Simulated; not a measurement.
# A short convergence ladder for MgF2 (P4_2/mnm, 6 atoms in the cell)

```
MgF2
1.0
    4.59690     0.00000     0.00000
    0.00000     4.59690     0.00000
    0.00000     0.00000     3.03475
Mg F
2 4
Direct
  0.00000   0.00000   0.00000
  0.50000   0.50000   0.50000
  0.30300   0.30300   0.00000
  0.80300   0.19700   0.50000
  0.19700   0.80300   0.50000
  0.69700   0.69700   0.00000
```

Base method: PBE (plane waves, PAW).

Base settings: basis.ecutwfc = 420 eV; kpoints.mp_grid.grid = 6 6 8; hamiltonian.xc = pbe; hamiltonian.pseudopotentials = {kind: paw} (the program's default PAW files); scf.occupations.method = fermi_dirac; scf.occupations.width = 0.05 eV.

**The force threshold of a relaxation**

On MgF2 (Cmm2, 6 atoms in the cell): one atom moved by 0.15 angstrom.

In this ladder: relax = atoms. The threshold applies to the largest force component, while the table gives the length of the largest force vector, which can therefore lie above the threshold.

The mesh stays at the base's, so the ladder's end is converged at best in this setting alone.

Only quantities that move along the ladder and can be compared are tabulated.

```csv
relax.f_tol,largest force left (eV/Å),relaxation steps
0.2 eV/Å,0.0258,4
0.1 eV/Å,0.0244,4
0.05 eV/Å,0.0235,4
0.03 eV/Å,0.0232,4
0.02 eV/Å,0.0230,4
0.01 eV/Å,0.0014,5
0.005 eV/Å,0.0015,5
0.002 eV/Å,0.0014,6
0.001 eV/Å,0.0014,6
```

Coarsest relax.f_tol that holds the largest force left within 0.005 eV/Å of the last step, with all finer ones: 0.01 eV/Å; the step before is off by 0.022 eV/Å.

On the base run: the starting cell has typed, rounded lattice constants, without a prior relaxation at this level. Its lattice was rescaled by up to half a per cent. In the base run, with a pressure of about 7 GPa the cell is away from its equilibrium volume at this level.

Keys are those of the program.
